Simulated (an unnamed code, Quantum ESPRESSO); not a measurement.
An unnamed-code input for a self-consistent single point of a single CoCl₂ layer with vacuum between its periodic images, not the bulk crystal (P-3m1, 3 atoms in the cell) (DFT, PBEsol, plane waves, PAW files made with PBE):

Unnamed-code input:
```yaml
# CoCl2
crystal:
  lattice:
    - [3.597958, 0.000000, 0.000000]
    - [-1.798979, 3.115923, 0.000000]
    - [0.000000, 0.000000, 16.704245]
  atoms:
    - { symbol: Co, position: [0.000000, 0.000000, 0.000000], spin: 3.0 }
    - { symbol: Cl, position: [0.666667, 0.333333, 0.919570] }
    - { symbol: Cl, position: [0.333333, 0.666667, 0.080430] }
basis:
  ecutwfc: 420.0
kpoints:
  mp_grid: { grid: [7, 7, 2] }
hamiltonian:
  xc: pbesol
  pseudopotentials: { paw: { folder: ./paw }, kind: paw }
magnetization:
  spin_polarized: true
scf:
  occupations: { method: fermi_dirac, width: 0.1 }
output:
  forces: true
  eigenvalues: true
  stress: true
```

### Question
Write the same calculation as an input for Quantum ESPRESSO.

### Answer
One input that does it (others would too):

```fortran
&CONTROL
  calculation = 'scf'
  prefix = 'CoCl2'
  outdir = './tmp'
  pseudo_dir = './'
  tprnfor = .true.
  tstress = .true.
/
&SYSTEM
  ibrav = 0
  nat = 3
  ntyp = 2
  ecutwfc = 100
  occupations = 'smearing'
  smearing = 'fermi-dirac'
  degauss = 0.0073499
  nspin = 2
  starting_magnetization(1) = 0.176
/
&ELECTRONS
  conv_thr = 1.0e-11
  mixing_beta = 0.4
/
ATOMIC_SPECIES
Co    58.9332  Co.upf
Cl    35.4500  Cl.upf
CELL_PARAMETERS {angstrom}
   3.5979579828     0.0000000000     0.0000000000
  -1.7989789914     3.1159230149     0.0000000000
   0.0000000000     0.0000000000    16.7042450000
ATOMIC_POSITIONS {angstrom}
Co    0.0000000000    0.0000000000    0.0000000000
Cl    1.7989789914    1.0386410050   15.3607225746
Cl    0.0000000000    2.0772820099    1.3435224253
K_POINTS {automatic}
7 7 2  0 0 0
```

Basis settings and potentials, where a program has them, do not carry over. This input uses DFT, PBEsol, plane waves, PseudoDojo standard norm-conserving (PBESOL) pseudopotentials.

The starting cell comes from a database of computed structures (which also holds hypothetical and non-ambient phases and stackings), without a prior relaxation at this level. Its lattice was rescaled by a random factor within 2.5 % of one.
